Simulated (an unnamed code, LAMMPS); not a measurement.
Σ65 (810) [001] symmetric tilt, annealed from start 1, in Si (diamond structure). Cell 44.10 × 16.41 × 26.33 Å, Si924, 924 atoms. Prepared with modified Tersoff potential of Kumagai et al. (Si.tersoff.mod) run with LAMMPS: 40 ps at 1250 K, cooling over 40 ps and minimisation with the cell free along the normal, at the potential's lattice parameter; then scaled to the PBE one. 

Basis: localised support functions (accuracy medium) on a full density matrix. k-points: zone centre alone; occupations: Fermi-Dirac, 0.020 eV; spin polarisation not allowed. Scalar-relativistic, no spin-orbit coupling.

Geometry partly relaxed: the largest remaining force component is 0.056 eV/Å.

**Question.** Estimate the energy, gap and bonding that PBE, support functions at accuracy medium on the grid of 420 eV (unnamed code) returns for this input.

**Answer.** 
energy over the perfect crystal(s), per atom: 95 meV/atom
boundary energy (mean of two; the reference samples k-space alike but not identically): 0.97 J/m²
electronic character of the cell: no gap resolved at this smearing
coordination (neighbours within 2.811 Å): 0.8 % 3-fold, 97.6 % 4-fold, 1.6 % 5-fold
Si-Si bonds, mean ± spread: 2.382 ± 0.052 Å
bond angles, mean ± spread: 109.2° ± 7.6°
pressure: -0.52 GPa
